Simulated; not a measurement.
Consider Ir in the fcc (Cu type) structure (space group Fm-3m, No. 225).

```
CELL_PARAMETERS angstrom
      0.00000     1.93542     1.93542
      1.93542     0.00000     1.93542
      1.93542     1.93542     0.00000
ATOMIC_POSITIONS crystal
  Ir 0.00000 0.00000 0.00000
```

Cartesian axes are those of the cell as printed.

Computed with PBE/PAW, scalar-relativistic without spin-orbit coupling.

Before the change:

The shortest interatomic distance comes out as 2.737 Å and the pressure is 0.0 GPa.

The change: uniaxial strain ε_xx = −4.76 %, all other strain components held at zero; the atoms relax in the strained cell.

Task: What does the calculation give for the energy relative to the base after the change?

Result: The energy rises by 67 meV/atom.

Task: What does the calculation give for the shortest interatomic distance after the change?

Result: The shortest interatomic distance decreases by 0.064 Å to 2.673 Å.

Task: What happens to the pressure?

Result: The pressure (mean of the normal stresses, compression positive) goes from zero to 19.7 GPa.

Without a gap, meshes like the base's 21×21×21 leave anisotropic stresses uncertain by several tenths of a GPa, and small strain energies with them. Stability against distortions was not tested. The final runs are not spin-polarised.
